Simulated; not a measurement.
What x(Au) = 0.25, 4 atoms, Cmmm does to Cu

Take Cu in the fcc (Cu type) structure (space group Fm-3m, No. 225; a = 3.6297 Å) as the base.

The other end (x = 1) is Au in the fcc (Cu type) structure (space group Fm-3m, No. 225): 17.96 Å³/atom, gap zero.

Modification: a fraction x = 0.25 of the Cu sites is given to Au, ordered in a cell of 4 atoms (starting symmetry Cmmm) and fully relaxed.

Level of theory: PBE, no spin-orbit coupling. Settings: 11×11×17 k-points, 0.05 eV Fermi–Dirac smearing, for the changed cell.

The volume per atom rises by 1.71 Å³ (11.96 Å³ → 13.67 Å³) and the density grows by 2.946 g/cm³ (8.83 g/cm³ → 11.77 g/cm³). The shortest interatomic distance increases by 0.098 Å to 2.665 Å and the band gap remains zero. The mixing energy is +0.01 eV/atom (to 0.01 eV only: unlike meshes or grids) and the deviation of the volume from the linear (Vegard-type) interpolation amounts to +1.6 %.

Final structure:

```
CELL_PARAMETERS angstrom
      2.67198    -3.67630     0.00000
      2.67198     3.67630     0.00000
      0.00000     0.00000     2.78286
ATOMIC_POSITIONS crystal
  Cu 0.00000 0.50000 0.00000
  Au 0.50000 0.50000 0.50000
  Cu 0.00000 0.00000 0.50000
  Cu 0.50000 0.00000 0.00000
```

Each cell is one ordered arrangement of few atoms, which overstates ordering effects compared with a random alloy. No phonon test of stability was made. The final runs are not spin-polarised.
